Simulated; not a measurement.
Effect of pressure 0.9 GPa on LiTaO3

Consider LiTaO$_{3}$ (space group R3c, No. 161; a = 5.1367 Å, c = 13.8009 Å (hexagonal axes)).

One thing is altered: cell and atoms relaxed at a pressure of 0.9 GPa.

Level of theory: r2SCAN (plane waves to 500 eV, PAW, no SOC). k-mesh 8×8×8 (Γ-centred); smearing 0.05 eV (Fermi–Dirac).

The volume per atom falls by 0.07 Å³, from 10.51 Å³ to 10.44 Å³ and the density grows by 0.05 g/cm³ (7.45 g/cm³ → 7.50 g/cm³). The lattice parameter a drops by 0.0132 Å, from 5.137 Å to 5.123 Å and the c/a ratio grows by 0.003 to 2.690. The shortest interatomic distance is nearly the same (1.911 Å against 1.910 Å) and the enthalpy H = E + PV relative to the base's energy is +0.06 eV/atom. The band gap grows by 0.024 eV, from 4.36 eV to 4.39 eV (an upper bound: an edge found on the path is not a true extremum; both cells).

Spin-orbit coupling, missing from the scalar runs, can matter with Ta. Load acts through the strain it causes; cell and atoms are relaxed under it. Whether these cells are dynamically stable was not tested.

The program is an electronic-structure code.
